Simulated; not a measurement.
The program is run on a (110) slab of Zn (cut from a parent of space group no. 194; 24 atoms in the cell), and the run fails. The aim is a self-consistent single point with DFT, PBE, plane waves, PAW files.

Cell that was meant: a = 4.9046 Å, b = 9.1109 Å, c = 18.9746 Å, α = 90.00°, β = 90.00°, γ = 90.00°.

Part of the input:

```yaml
    - [0.00000000, 9.11094200, 0.00000000]
    - [0.00000000, 0.00000000, 18.97460000]
  atoms:
    - { symbol: Zn, pos: [0.91176500, 0.00000000, 0.31621200] }
    - { symbol: Zn, position: [0.91176500, 0.50000000, 0.31621200] }
    - { symbol: Zn, position: [0.24509800, 0.75000000, 0.31621200] }
    - { symbol: Zn, position: [0.57843100, 0.25000000, 0.31621200] }
```

Output (repeated stretches shortened):

```
Error: YAML parse error: error: line 7 column 21: unknown field `pos`, expected one of symbol, position, position_ang, spin, spin_axis, wyckoff
 --> <input>:7:21
  |
5 |     - [0.00000000, 0.00000000, 18.97460000]
6 |   atoms:
7 |     - { symbol: Zn, pos: [0.91176500, 0.00000000, 0.31621200] }
  |                     ^ unknown field `pos`, expected one of symbol, position, position_ang, spin, spin_axis, wyckoff
8 |     - { symbol: Zn, position: [0.91176500, 0.50000000, 0.31621200] }
9 |     - { symbol: Zn, position: [0.24509800, 0.75000000, 0.31621200] }
  |
```

Q: From the messages shown, name the fault and mend the input.

A: The program does not know the word pos. To fix it, write position. The program stopped before any SCF iteration.

The sound input it was made from differs as follows (other fixes are possible):
```diff
-    - { symbol: Zn, pos: [0.91176500, 0.00000000, 0.31621200] }
+    - { symbol: Zn, position: [0.91176500, 0.00000000, 0.31621200] }
```

With that input, the run converged in 11 iterations: free energy E − TS (on the zero of these files) -79651.5922 eV; Fermi level (on the code's own zero) 2.26 eV; pressure averaged over the cell with its vacuum -1.69 GPa; largest force (vector length) 0.403 eV/Å (DFT, PBE, plane waves, PAW files).

On the sound input: the starting cell was generated: these elements placed on a structure prototype, without a prior relaxation; it need not be a known phase or ordering of this composition. The slab is cut from that crystal, and its faces are unrelaxed. Its lattice was rescaled in the plane by a random factor within 2.5 % of one.
